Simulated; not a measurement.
Take ZnSiP2 in the chalcopyrite structure (space group I-42d, No. 122; a = 5.306 Å, c = 10.380 Å) as the base. Axes: x, y, z lie along a, b, c of the conventional cell.

Structures relaxed with plane-wave PAW DFT at the LDA level (unnamed code 420 eV), scalar-relativistic without spin-orbit coupling.

Base:

Simulated powder pattern, Mo Kα, λ = 0.71073 Å (kinematic, ideal powder, no thermal factors, no anomalous dispersion; the 14 strongest lines at most, above 2 %, up to 2θ = 40°):

| 2θ (°) | I/Imax (%) | hkl |
|---|---|---|
| 8.63 | 14 | (101) |
| 13.42 | 100 | (112) |
| 14.09 | 6.7 | (103) |
| 15.39 | 3.9 | (200) |
| 17.67 | 7.7 | (211) |
| 21.84 | 24 | (220) |
| 22.09 | 47 | (204) |
| 25.72 | 31 | (312) |
| 26.15 | 15 | (116) |
| 31.08 | 8.1 | (400) |
| 33.99 | 6.4 | (332) |
| 34.32 | 12 | (316) |
| 38.45 | 16 | (424) |
| 38.90 | 7.6 | (228) |

Now apply this change: uniaxial strain ε_xx = −0.75 %, all other strain components held at zero; the atoms relax in the strained cell.

After the change:

Simulated powder pattern, Mo Kα, λ = 0.71073 Å (kinematic, ideal powder, no thermal factors, no anomalous dispersion; the 14 strongest lines at most, above 2 %, up to 2θ = 40°):

```tsv
2θ (°)	I/Imax (%)	hkl
8.63	7.0	(011)
8.68	6.9	(101)
13.46	100	(112)
21.92	24	(220)
22.09	24	(024)
22.17	23	(204)
25.74	16	(132)
25.88	16	(312)
26.16	15	(116)
34.11	6.3	(332)
34.33	6.2	(136)
38.51	7.8	(244)
38.66	7.7	(424)
38.95	7.6	(228)
```

The indices refer to the base's conventional cell; one index is shown for lines that coincide. The space group is now I2_12_12_1 (No. 24).

Whether these cells are dynamically stable was not tested.
